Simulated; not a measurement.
For Mg (model structure, Pm-3n, No. 223, 8 atoms in the cell), PBE (plane waves, PAW) gives:

| Property | Result |
|---|---|
| equilibrium lattice constant a | 5.726 Å |
| cohesive energy | 1.45 eV/atom |

Task: What does r²SCAN (plane waves, PAW) give for the same quantities?

Result: 
- lattice constant a: 5.692 Å (decreases by 0.6 %)
- cohesive energy: 1.66 eV/atom (increases by 0.21 eV/atom)

Changes are worked out from the printed values.

Unless a cell is named, each level is at its own relaxed cell (PBE 23.47, r²SCAN 23.05 Å³/atom).

The program's density-functional and Hartree–Fock values are scalar-relativistic unless marked +SOC, with PAW data made under PBE.

A model structure was made by putting elements into a prototype or built by hand; it is no filed structure, need not be a known phase, and can be a saddle point held by its symmetry.
